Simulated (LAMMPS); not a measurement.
MD of NiAl (CsCl type) at zero pressure, 1024 atoms, as a liquid; each row is its own run.

Level of theory: classical MD, pair style meam, file MoCoNiVFeAlCr_2nn.meam (LAMMPS).

| T (K) | D(Ni) (cm²/s) |
|---|---|
| 1710 | 2.53e-5 |
| 1900 | 3.94e-5 |
| 2090 | 5.68e-5 |
| 2660 | 0.000118 |

Question: Fit an Arrhenius law, ln y = a + b / x, to these rows (x is the first column, y the second) and predict the run at x = 2380.

Answer: Least squares gives a = -6.2658 and b = -7369. The slope times kB gives an activation energy of 0.64 eV. At x = 2380 the fit predicts 8.59e-5 cm²/s. The run itself gave (8.5 ± 0.4) × 10^-5 cm²/s, so the fit is 0.7 % high, within the run's error.

Caution (rows 1710; 1900; and, only just, 2090): this liquid lies under the melting point of about 2110 K that MEAM MoCoNiVFeAlCr_2nn.meam gives, so it is undercooled.

Errors of D are the spread over four groups of atoms in one short run; a floor of about 5 %, a picked value, is safer.
